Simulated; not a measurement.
The parent structure is PbS in the rock salt structure (space group Fm-3m, No. 225).

```xyz
2
Lattice="0.0000 2.9513 2.9513 2.9513 0.0000 2.9513 2.9513 2.9513 0.0000" Properties=species:S:1:pos:R:3 pbc="T T T"
S      0.0000     0.0000     0.0000
Pb     2.9513     2.9513     2.9513
```

The other end (x = 1) is PbTe in the rock salt structure (space group Fm-3m, No. 225): 33.42 Å³/atom, gap 0.65 eV.

Calculations: PBEsol, without spin-orbit coupling.

Before the change:

```
Item                Value
---------------  --------
Volume per atom  25.71 Å³
```

The change: a fraction x = 0.25 of the S sites is given to Te, ordered in a cell of 8 atoms (starting symmetry I4/mmm) and fully relaxed.

Starting cell:

```
CELL_PARAMETERS angstrom
      0.00000    -6.04679     0.00000
      0.00000     0.00000    -6.04679
      6.04679     3.02339     3.02339
ATOMIC_POSITIONS crystal
  Te 0.00000 0.00000 0.00000
  S  0.50000 0.50000 0.00000
  S  0.75000 0.25000 0.50000
  S  0.25000 0.75000 0.50000
  Pb 0.75000 0.75000 0.50000
  Pb 0.25000 0.25000 0.50000
  Pb 0.50000 0.00000 0.00000
  Pb 0.00000 0.50000 0.00000
```

Q: Estimate the effect on the mixing energy.

A: The mixing energy is +0.06 eV/atom (to 0.01 eV only: unlike meshes or grids).

Q: What happens to the volume per atom?

A: The volume per atom goes up by 2.12 Å³ (25.71 Å³ → 27.83 Å³).

These are small ordered cells, not random alloys; other orderings at the same x differ. With Pb and Te present, leaving out spin-orbit coupling can change the band edges. Stability against distortions was not tested. The zero or small gap of Pb4TeS3 and PbS can change with the level of theory.
